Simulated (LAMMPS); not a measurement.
Symmetric tilt boundaries about [1-10] in Ta (bcc) at 0 K, each the lowest of many starting structures.

Model: machine-learned potential (static), pair style snap, file Ta06A.snap; code LAMMPS.

```tsv
rotation (°)	energy	Σ	excess volume	plane
38.9	1.37 J/m²	9	0.08 Å	(114)
70.5	0.474 J/m²	3	0.05 Å	(112)
130	1.23 J/m²	11	0.06 Å	(332)
```
